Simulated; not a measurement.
## AlAs with two functionals, tensor shear ε_xy = −1.81 %

The reference is AlAs in the zinc blende structure (space group F-43m, No. 216; a = 5.7281 Å). Axes: x, y, z lie along the cube axes.

(Cell as relaxed with PBE.)

Levels (PAW, earlier PAW set): PBE (420 eV, scalar-relativistic without spin-orbit coupling); PBEsol (420 eV, no SOC).

Each level relaxes its own structure.

| base | PBE | PBEsol |
|---|---|---|
| volume per atom | 23.49 Å³ | 22.84 Å³ |
| lattice parameter a | 10.825 bohr | 10.723 bohr |
| band gap | 1.50 eV | 1.34 eV |

One thing is altered: tensor shear ε_xy = −1.81 % (engineering shear γ = -0.0362); the atoms relax in the strained cell.

```tsv
quantity	PBE	PBEsol
band gap	1.28 eV	___
smallest direct gap	1.60 eV	___
shortest interatomic distance	4.663 bohr	___
```

Problem. What does PBEsol give?

Solution. 
- band gap, PBEsol: 1.11 eV
- smallest direct gap, PBEsol: 1.71 eV
- shortest interatomic distance, PBEsol: 4.622 bohr

PBE's band gap lies 0.17 eV above PBEsol's; PBE's smallest direct gap lies 0.117 eV below PBEsol's; PBE's shortest interatomic distance lies 0.041 bohr above PBEsol's (0.9 %). Neither level is exact; PBEsol is the comparison here, not a measurement.

Whether these cells are dynamically stable was not tested.
